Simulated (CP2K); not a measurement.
Input and output of a self-consistent single point for CdTe (F-43m, 2 atoms in the cell) (CP2K).

Method of the run: PBEsol, GPW, DZVP-MOLOPT-SR-GTH basis, GTH-PBE potentials (GTH_POTENTIALS) (CP2K).

```
CdTe
1.0
    4.65554     0.00000     0.00000
    2.32777     4.03181     0.00000
    2.32777     1.34394     3.80123
Cd Te
1 1
Cartesian
  0.00000   0.00000   0.00000
  2.32777   1.34394   0.95031
```

Reference input (self-consistent single point, DFT PBE, GPW, DZVP-MOLOPT-SR-GTH basis, GTH-PBE potentials (GTH_POTENTIALS)): CUTOFF = 500 Ry; REL_CUTOFF = 50 Ry; KPOINTS/SCHEME = MONKHORST-PACK 9 9 9; XC_FUNCTIONAL = PBE; Cd/BASIS_SET = DZVP-MOLOPT-SR-GTH-q12; Cd/POTENTIAL = GTH-PBE-q12; Te/BASIS_SET = DZVP-MOLOPT-SR-GTH-q6; Te/POTENTIAL = GTH-PBE-q6; METHOD = GPW; EPS_DEFAULT = 1e-10; NGRIDS = 5; SCF_GUESS = ATOMIC. This run's input differs from it in these lines:

```diff
@@ -38,3 +38,6 @@
     &XC
-      &XC_FUNCTIONAL PBE
+      &XC_FUNCTIONAL
+        &PBE
+          PARAMETRIZATION PBESOL
+        &END PBE
       &END XC_FUNCTIONAL
```

Output, abridged:

```
 SCF WAVEFUNCTION OPTIMIZATION

  Step     Update method      Time    Convergence         Total energy    Change
     1 NoMix/Diag. 0.40E+00      -     1.34449614       -54.2173281860 -5.42E+01
     2 Broy./Diag. 0.40E+00      -     0.06468128       -54.4085340659 -1.91E-01
     3 Broy./Diag. 0.40E+00      -     0.02959443       -54.2227731699  1.86E-01
     4 Broy./Diag. 0.40E+00      -     0.00599766       -54.1611212034  6.17E-02
     5 Broy./Diag. 0.40E+00      -     0.00084792       -54.1571234154  4.00E-03
     6 Broy./Diag. 0.40E+00      -     0.00007757       -54.1571594683 -3.61E-05
     7 Broy./Diag. 0.40E+00      -     0.00001396       -54.1571063754  5.31E-05
     8 Broy./Diag. 0.40E+00      -     0.00001033       -54.1571739947 -6.76E-05
     9 Broy./Diag. 0.40E+00      -     0.00000227       -54.1571878658 -1.39E-05
    10 Broy./Diag. 0.40E+00      -     0.00000096       -54.1571776418  1.02E-05
  *** SCF run converged in    10 steps ***

  Overlap energy of the core charge distribution:               0.00000000068468
  Self energy of the core charge distribution:                -91.51913244584948
  Core Hamiltonian energy:                                     27.57881919763494
  Hartree energy:                                              18.09493658590328
  Exchange-correlation energy:                                 -8.31180098019057

  Total energy:                                               -54.15717764181716

                     Mulliken Population Analysis

 #  Atom  Element  Kind  Atomic population                           Net charge
       1     Cd       1         12.172011                             -0.172011
       2     Te       2          5.827989                              0.172011
   [... lines left out ...]

 STRESS| Analytical stress tensor [bar]
 STRESS|                        x                   y                   z
 STRESS|      x       -5.30591675113E+03  -1.25169916663E-01  -8.85085312542E-02
 STRESS|      y       -1.25169916663E-01  -5.30573862668E+03  -4.73474645959E-02
 STRESS|      z       -8.85085312542E-02  -4.73474645959E-02  -5.30570835153E+03
 STRESS| 1/3 Trace                                            -5.30578790978E+03
```

The run converged in 10 iterations. Against the reference run the pressure goes from 1.15 to -0.53 GPa and the gap on the mesh goes from 0.693 to 0.550 eV.

The starting cell comes from a database of computed structures (which also holds hypothetical and non-ambient phases and stackings), without a prior relaxation at this level. Its lattice was rescaled by a random factor within 2.5 % of one. Spin-orbit coupling is off. Values carry the incompleteness of an atom-centred basis. The Mulliken charges depend strongly on that basis, and their sign here (Cd negative, Te positive) is the reverse of the bond's real polarity, as Te is the more electronegative. The potentials were made for another functional than the one used.

Cost on one core of a shared machine: roughly 40 s.
